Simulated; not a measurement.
## SrTiO3, response to strain

The parent structure is SrTiO₃ in the cubic perovskite structure (space group Pm-3m, No. 221).

```
SrTiO3
1.0
    3.85418     0.00000     0.00000
    0.00000     3.85418     0.00000
    0.00000     0.00000     3.85418
Sr Ti O
1 1 3
Direct
  0.00000   0.00000   0.00000
  0.50000   0.50000   0.50000
  0.50000   0.00000   0.50000
  0.00000   0.50000   0.50000
  0.50000   0.50000   0.00000
```

Cartesian axes are those of the cell as printed.

Strains are applied to the cell and any free atomic positions relax; under biaxial strain the out-of-plane vector relaxes too.

The values are results of LDA, spin-orbit coupling left out, not measurements.

Candidates:
(a) biaxial strain −1.20 %, plane normal [001], relaxed out of plane
(b) biaxial strain −1.80 %, plane normal [001], relaxed out of plane
(c) biaxial strain −3.00 %, plane normal [001], relaxed out of plane
(d) biaxial strain −0.60 %, plane normal [001], relaxed out of plane

Notes on the quantities. in-plane stress: mean in-plane stress (compression positive).

### Question
Order them by in-plane stress, lowest first, and estimate each stress in GPa.

### Answer
(d) biaxial strain −0.60 %, plane normal [001], relaxed out of plane (+2.7 GPa), (a) biaxial strain −1.20 %, plane normal [001], relaxed out of plane (+5.5 GPa), (b) biaxial strain −1.80 %, plane normal [001], relaxed out of plane (+8.5 GPa), (c) biaxial strain −3.00 %, plane normal [001], relaxed out of plane (+15.2 GPa)

Stability against distortions was not tested. All final runs are without spin polarisation. Many cubic perovskites are stable only at high temperature; tilts and polar distortions were not tested.
